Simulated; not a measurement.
Functionals compared on N on the 1x1 (111) surface of fcc Au (the real clean face reconstructs), one in a 2x2 cell, started at the site 'hollow Au-Au-Au over Au at depth 4.8 Å', in the program (plane waves, PAW). The structure was relaxed with PBE; the other rows are single points on it, each with its references at the same level. Cutoff 420 eV (500 eV for r2SCAN).

Set-up: 17 atoms, 7.2 Å thick at the start under the adsorbate (thin: gaps and levels are the slab's own); mesh 6x6x1; 0.1 eV smearing; dipole correction on; 8 atoms held, the rest relaxed; symmetry of the start imposed; spin-polarised, no spin-orbit, no U, no dispersion correction. The starting moment vanished. At the end it is bonded to 3 Au. In PBE it is, or lies within 0.03 eV of, the lowest of the starts that converged. These notes are the PBE run's. r2SCAN: The program's check for a lower electronic state was not made. Adsorption energies are against ½ N2(g). A negative adsorption energy means that the adsorbate is more stable on the surface than in its reference.

```json
[
 {"functional": "PBE", "adsorption energy (eV)": "2.55", "work function of the top face (eV)": "5.76", "change of the work function (eV)": "0.63", "magnetic moment of the cell (μB)": "0.00", "rough cost of the single point": "–"},
 {"functional": "RPBE", "adsorption energy (eV)": "2.84", "work function of the top face (eV)": "5.60", "change of the work function (eV)": "0.66", "magnetic moment of the cell (μB)": "0.00", "rough cost of the single point": "about 6 core-minutes (a rough figure)"},
 {"functional": "r2SCAN", "adsorption energy (eV)": "[?]", "work function of the top face (eV)": "[?]", "change of the work function (eV)": "[?]", "magnetic moment of the cell (μB)": "0.00", "rough cost of the single point": "very roughly 16 core-minutes"}
]
```

**Question.** Some entries are withheld; supply them.

**Answer.** 
- r2SCAN, adsorption energy (eV): 2.54
- r2SCAN, work function of the top face (eV): 5.87
- r2SCAN, change of the work function (eV): 0.73

The program is a code for electronic structure.
